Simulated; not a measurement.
Start from PbO (space group P4/nmm, No. 129; a = 3.970 Å, c = 4.705 Å). Axes: x, y, z lie along a, b, c of the conventional cell.

Now apply this change: biaxial strain +2.40 %, plane normal [001], relaxed out of plane (Cartesian); in-plane vectors clamped, the third vector and the atoms free.

The values are results of PBEsol-D3(BJ), without spin-orbit coupling, not measurements.

Base, band edges from the VBM (valence, conduction): A -1.07, 3.45; M -1.07, 0.90; R -0.93, 3.32; X -1.70, 3.65; Z -0.82, 1.97; Γ -0.04, 2.72 eV.

Question: Give the band edges at the high-symmetry points of the new zone, measured from its valence-band maximum.

Answer: 
| point | valence edge (eV) | conduction edge (eV) |
|---|---|---|
| Γ | -0.13 | 2.88 |
| X | -1.31 | 3.88 |
| M | -0.94 | 1.09 |
| Z | -0.29 | 1.82 |
| R | -0.62 | 3.52 |
| A | -0.95 | 3.82 |

The gap is 1.09 eV, indirect, M–Γ (71 % along) → M.

Spin-orbit coupling, missing from the scalar runs, can matter with Pb. Stability against distortions was not tested.
